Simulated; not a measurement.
System: YN (model structure, started from the GeS type, Fm-3m, No. 225, 8 atoms in the cell). Method: PBE (PAW).

Settings: plane-wave cutoff 520 eV, 4×10×10 k mesh (along the axes of the cell as run), Fermi–Dirac smearing 0.01 eV, scalar-relativistic PAW data made under PBE.

Cell (relaxed at this level):

```yaml
crystal:
  lattice:
    - [9.81177, 0.00000, 0.00000]
    - [0.00000, 3.46900, 0.00000]
    - [0.00000, 0.00000, 3.46927]
  atoms:
    - { symbol: Y, position: [0.12500, 0.25000, 0.25000] }
    - { symbol: Y, position: [0.37500, 0.75000, 0.75000] }
    - { symbol: Y, position: [0.87500, 0.75000, 0.75000] }
    - { symbol: Y, position: [0.62500, 0.25000, 0.25000] }
    - { symbol: N, position: [0.87500, 0.25000, 0.25002] }
    - { symbol: N, position: [0.62500, 0.75000, 0.75002] }
    - { symbol: N, position: [0.12500, 0.75000, 0.74998] }
    - { symbol: N, position: [0.37500, 0.25000, 0.24998] }
```

Task: Predict the band gap.

Result: 
band gap: 0.21 eV

Spin–orbit coupling is not included.

Static lattice: no zero-point or thermal effects.

Cost on a shared machine: around 50 core-seconds (rough).

A model structure was made by putting elements into a prototype or built by hand; here it ended with the formula and space group of a phase in our tables.
